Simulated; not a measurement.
Start of a relaxation of BeSe/ZnS zinc blende (001) superlattice Be6Zn6S5Se7 on BeSe, with like interfaces:

```
CELL_PARAMETERS angstrom
      3.66152     0.00000     0.00000
      0.00000     3.66152     0.00000
      0.00000     0.00000    32.32945
ATOMIC_POSITIONS crystal
  Be 0.00000 0.00000 0.04004
  Se 0.50000 0.00000 0.08008
  Be 0.50000 0.50000 0.12012
  Se 0.00000 0.50000 0.16016
  Be 0.00000 0.00000 0.20020
  Se 0.50000 0.00000 0.24024
  Be 0.50000 0.50000 0.28028
  Se 0.00000 0.50000 0.32032
  Be 0.00000 0.00000 0.36036
  Se 0.50000 0.00000 0.40041
  Be 0.50000 0.50000 0.44045
  Se 0.00000 0.50000 0.48049
  Zn 0.00000 0.00000 0.52230
  S  0.50000 0.00000 0.56589
  Zn 0.50000 0.50000 0.60948
  S  0.00000 0.50000 0.65307
  Zn 0.00000 0.00000 0.69665
  S  0.50000 0.00000 0.74024
  Zn 0.50000 0.50000 0.78383
  S  0.00000 0.50000 0.82742
  Zn 0.00000 0.00000 0.87101
  S  0.50000 0.00000 0.91460
  Zn 0.50000 0.50000 0.95819
  Se 0.00000 0.50000 0.00000
```

Level of theory: PBE (plane waves to 420 eV, PAW). Spin–orbit coupling is left out. Its k-point mesh 7×7×1, Fermi–Dirac width 0.01 eV.

Held fixed: cell quantities a, b, angles; free forces relaxed under 0.02 eV/Å.

Question: What does it relax into, and how much energy is released?

Answer: The energy falls by 0.463 eV, and the end has space group P-4m2, which the start had and the run cannot lower.

```
CELL_PARAMETERS angstrom
      3.66152     0.00000     0.00000
      0.00000     3.66152     0.00000
      0.00000     0.00000    33.04026
ATOMIC_POSITIONS crystal
  Be 0.00000 0.00000 0.04424
  Se 0.50000 0.00000 0.08355
  Be 0.50000 0.50000 0.12274
  Se 0.00000 0.50000 0.16190
  Be 0.00000 0.00000 0.20107
  Se 0.50000 0.00000 0.24024
  Be 0.50000 0.50000 0.27941
  Se 0.00000 0.50000 0.31858
  Be 0.00000 0.00000 0.35775
  Se 0.50000 0.00000 0.39693
  Be 0.50000 0.50000 0.43625
  Se 0.00000 0.50000 0.47479
  Zn 0.00000 0.00000 0.52314
  S  0.50000 0.00000 0.56643
  Zn 0.50000 0.50000 0.60993
  S  0.00000 0.50000 0.65337
  Zn 0.00000 0.00000 0.69681
  S  0.50000 0.00000 0.74024
  Zn 0.50000 0.50000 0.78368
  S  0.00000 0.50000 0.82712
  Zn 0.00000 0.00000 0.87055
  S  0.50000 0.00000 0.91406
  Zn 0.50000 0.50000 0.95735
  Se 0.00000 0.50000 0.00570
```
